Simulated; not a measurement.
A 49-atom cell of B interstitial in hcp Ru, charge 0, off equilibrium (a step of a relaxation). All values below come from PBE, PAW (plane waves to 420 eV). 4×4×4 shifted k-points, no spin polarisation. The relaxation began from host sites. No random moves were made, so the site's symmetry is held. Other starts of this defect can end lower.

```
49
Lattice="8.164 0.000 0.000 0.000 9.427 0.000 0.000 0.000 8.586" Properties=species:S:1:pos:R:3 pbc="T T T"
Ru    -0.021     1.581     1.054
Ru    -0.045     3.173     3.214
Ru     1.249     0.721     3.163
Ru     1.340     3.947     1.056
Ru    -0.040     1.579     5.391
Ru    -0.009     3.148     7.508
Ru     1.338     0.769     7.535
Ru     1.338     3.965     5.388
Ru    -0.008     6.286     1.068
Ru    -0.017     7.813     3.223
Ru     1.336     5.533     3.223
Ru     1.355     8.613     1.056
Ru    -0.005     6.284     5.375
Ru    -0.004     7.847     7.517
Ru     1.355     5.507     7.516
Ru     1.340     8.601     5.388
Ru     2.721     1.574     1.022
Ru     2.721     3.273     3.163
Ru     4.194     0.721     3.163
Ru     4.103     3.947     1.056
Ru     2.721     1.572     5.493
Ru     2.721     3.169     7.536
Ru     4.104     0.769     7.535
Ru     4.105     3.965     5.388
Ru     2.721     6.277     1.069
Ru     2.721     7.807     3.215
Ru     4.107     5.533     3.223
Ru     4.087     8.613     1.056
Ru     2.721     6.277     5.370
Ru     2.721     7.847     7.507
Ru     4.088     5.507     7.516
Ru     4.103     8.601     5.388
Ru     5.463     1.581     1.054
Ru     5.488     3.173     3.214
Ru     6.803     0.782     3.226
Ru     6.803     3.940     1.061
Ru     5.483     1.579     5.391
Ru     5.452     3.148     7.508
Ru     6.803     0.781     7.518
Ru     6.803     3.944     5.371
Ru     5.450     6.286     1.068
Ru     5.460     7.813     3.223
Ru     6.803     5.501     3.218
Ru     6.803     8.638     1.076
Ru     5.448     6.284     5.375
Ru     5.447     7.847     7.517
Ru     6.803     5.503     7.514
Ru     6.803     8.634     5.371
B      2.721     1.572     3.706
```

Task: Which atoms (counted from 1) feel the largest forces, and how much energy is released by the end of this relaxation?

Result: 
```
atom     Fx     Fy     Fz  size (eV/Å)
----  -----  -----  -----  -----------
Ru21   0.00  -0.03   4.43         4.43
Ru3   -3.33  -2.02  -1.37         4.12
Ru19   3.33  -2.02  -1.37         4.12
Ru18   0.00   3.89  -1.36         4.12
Ru17   0.00  -0.01   0.64         0.64
```
Relaxation lowers the energy by 1.19 eV.
